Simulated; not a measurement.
Baddeleyite TiO2 (model structure): properties by level of theory

```json
[
 {"level (code)": "LDA", "equilibrium volume per atom (Å³/atom)": "9.26", "formation enthalpy (eV/atom)": "-3.410"},
 {"level (code)": "PBEsol", "equilibrium volume per atom (Å³/atom)": "9.54", "formation enthalpy (eV/atom)": "(withheld)"},
 {"level (code)": "r²SCAN", "equilibrium volume per atom (Å³/atom)": "(withheld)", "formation enthalpy (eV/atom)": "-3.291"}
]
```

Question: Some entries are withheld; supply them.

Answer: 
- PBEsol, formation enthalpy (eV/atom): -3.108
- r²SCAN, equilibrium volume per atom (Å³/atom): 9.67

The program's density-functional and Hartree–Fock values are scalar-relativistic unless marked +SOC, with PAW data made under PBE.

Static lattice: no zero-point or thermal effects.

A model structure was made by putting elements into a prototype or built by hand; it is no filed structure, need not be a known phase, and can be a saddle point held by its symmetry.
